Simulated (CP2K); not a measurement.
A self-consistent single point of the (111) slab of ZrO2 (cut from a parent of space group no. 225; 6 atoms in the cell) with CP2K.

Computed with PBE, GPW, DZVP-MOLOPT-SR-GTH basis, GTH-PBE potentials (GTH_POTENTIALS) (CP2K 2026.2).

The change in words: vacuum of 6 angstrom (first run: 14 Å); SURFACE_DIPOLE_CORRECTION: default → T. Reference geometry:
```
ZrO2
1.0
    3.61717     0.00000     0.00000
    1.80859     3.13256     0.00000
    0.00000     0.00000    18.43010
O Zr
4 2
Direct
  0.33333   0.33333   0.37981
  0.00000   0.00000   0.45994
  0.66667   0.66667   0.54006
  0.33333   0.33333   0.62019
  0.66667   0.66667   0.41987
  0.00000   0.00000   0.58012
```

Reference input (self-consistent single point, DFT PBE, GPW, DZVP-MOLOPT-SR-GTH basis, GTH-PBE potentials (GTH_POTENTIALS)): CUTOFF = 500 Ry; REL_CUTOFF = 50 Ry; SMEAR/METHOD = FERMI_DIRAC; ELECTRONIC_TEMPERATURE = 116.05 K; KPOINTS/SCHEME = MONKHORST-PACK 4 4 1; GAMMA_CENTERED = T; XC_FUNCTIONAL = PBE; O/BASIS_SET = DZVP-MOLOPT-SR-GTH; O/POTENTIAL = GTH-PBE-q6; Zr/BASIS_SET = DZVP-MOLOPT-SR-GTH; Zr/POTENTIAL = GTH-PBE-q12; METHOD = GPW. This run's input differs from it in these lines:

```diff
@@ -11,2 +11,4 @@
     POTENTIAL_FILE_NAME GTH_POTENTIALS
+    SURFACE_DIPOLE_CORRECTION T
+    SURF_DIP_DIR Z
     &QS
@@ -66,3 +68,3 @@
       B 1.80858500 3.13256100 0.00000000
-      C 0.00000000 0.00000000 18.43009800
+      C 0.00000000 0.00000000 10.43011600
       PERIODIC XYZ
@@ -71,8 +73,8 @@
       SCALED
-      O        0.33333300     0.33333300     0.37981300
-      O        0.00000000     0.00000000     0.45993800
-      O        0.66666700     0.66666700     0.54006200
-      O        0.33333300     0.33333300     0.62018700
-      Zr       0.66666700     0.66666700     0.41987300
-      Zr       0.00000000     0.00000000     0.58012100
+      O        0.33333300     0.33333300     0.28762900
+      O        0.00000000     0.00000000     0.42921000
+      O        0.66666700     0.66666700     0.57079000
+      O        0.33333300     0.33333300     0.71237100
+      Zr       0.66666700     0.66666700     0.35841500
+      Zr       0.00000000     0.00000000     0.64157400
     &END COORD
```

The program printed (abridged):

```
 SCF WAVEFUNCTION OPTIMIZATION

  Step     Update method      Time    Convergence         Total energy    Change

 *******************************************************************************
 *   ___                                                                       *
 *  /   \                                                                      *
 * [ABORT]                                                                     *
 *  \___/       Dipole correction needs more vacuum space above the surface    *
 *    |                                                                        *
   [... lines left out ...]
 * / \                                                    surface_dipole.F:207 *
 *******************************************************************************

 ===== Routine Calling Stack =====

            9 calc_dipsurf_potential
            8 qs_ks_build_kohn_sham_matrix
            7 rebuild_ks_matrix
            6 qs_ks_update_qs_env
            5 scf_env_do_scf_inner_loop
            4 scf_env_do_scf
            3 qs_energies
            2 qs_forces
            1 CP2K
Abort(1) on node 0 (rank 0 in comm 0): application called MPI_Abort(MPI_COMM_WORLD, 1) - process 0
```

The program stopped with an error. 

The starting cell has typed, rounded lattice constants, without a prior relaxation at this level. The slab is cut from that crystal, and its faces are unrelaxed. Its lattice was rescaled by up to half a per cent. Values carry the incompleteness of an atom-centred basis.
